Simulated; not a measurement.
A structure of Zr-slab on MoS2 (a run towards one local minimum of the spacing) (MoS2 trigonal-prismatic (1H); facing atoms over hollows or bridges; layers strained to one cell) off equilibrium:

```xyz
7
Lattice="3.1540 0.0000 0.0000 -1.5770 2.7314 0.0000 0.0000 0.0000 31.7000" Properties=species:S:1:pos:R:3 pbc="T T T"
S      1.5770     0.9105     9.0000
Mo     0.0000     1.8209    10.5600
S      1.5770     0.9105    12.1200
Zr     0.0000     0.0000    15.0200
Zr     1.5770     0.9105    17.5800
Zr     0.0000     0.0000    20.1400
Zr     1.5770     0.9105    22.7000
```

Level of theory: PBE+D3(BJ) (plane waves to 420 eV, PAW). Scalar-relativistic, without spin–orbit coupling; the runs are not spin-polarised. Its k-point mesh 15×15×1, Fermi–Dirac width 0.05 eV. A dipole correction is on.

Task: What forces act on the atoms (eV/Å, in the order given)?

Result: 
```tsv
atom	Fx	Fy	Fz
S1	0.000	0.000	-0.149
Mo2	0.000	0.000	-0.436
S3	0.000	0.000	1.077
Zr4	0.000	0.000	-0.323
Zr5	0.000	0.000	-0.343
Zr6	0.000	0.000	0.412
Zr7	0.000	0.000	-0.239
```
